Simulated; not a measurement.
The reference is CdS in the wurtzite structure (space group P6_3mc, No. 186; a = 4.1643 Å, c = 6.7688 Å).

Calculations: r2SCAN (PAW, without spin-orbit coupling), earlier PAW set.

One change was made to it. Results:

```tsv
quantity	base	after
density	4.72 g/cm³	4.61 g/cm³
shortest interatomic distance	2.545 Å	2.233 Å
band gap	1.63 eV	zero
```

**Question.** Which of these changes matches the shifts?
A) S → Si
B) Cd → Cu
C) S → P
D) S → Pd

**Answer.** B, Cd → Cu. For comparison, the density in the other runs: S → P gives 4.89 g/cm³; S → Pd gives 7.50 g/cm³; S → Si gives 4.68 g/cm³.

Stability against distortions was not tested. As relaxed here, CuS, CdP, CdPd and CdSi are hypothetical phases, not in the database extracts checked. All final runs are without spin polarisation. CdP, CdPd (to P6_3/mmc) and CdSi (to P6_3/mmc) changed shape or symmetry markedly on relaxing and may have left the parent's structure type.
